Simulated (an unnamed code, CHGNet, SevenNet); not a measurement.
# Rutile NbO₂ (high-temperature phase): c axis length by level of theory

No measured value is used here.

```tsv
level (code)	value (Å)
CHGNet 0.3.0	2.927
SevenNet-0	2.909
SevenNet-l3i5	2.923
LDA (unnamed code)	2.870
PBEsol (unnamed code)	2.885
```

The crystal itself was run without spin with LDA, PBEsol; a magnetic state was not tried in these runs. LDA, PBEsol: the run has no spin polarisation, so it can have missed a magnetic state. All five levels: symmetry holds this phase in the static calculation, where it need not be a minimum. The unnamed code's density-functional and Hartree–Fock values are scalar-relativistic unless marked +SOC, with PAW data made under PBE.

Machine-learned potentials (CHGNet 0.3.0, SevenNet-0, SevenNet-l3i5) are trained on DFT data: a solid inside that data is no test of them.

The unnamed code is a program for electronic structure.
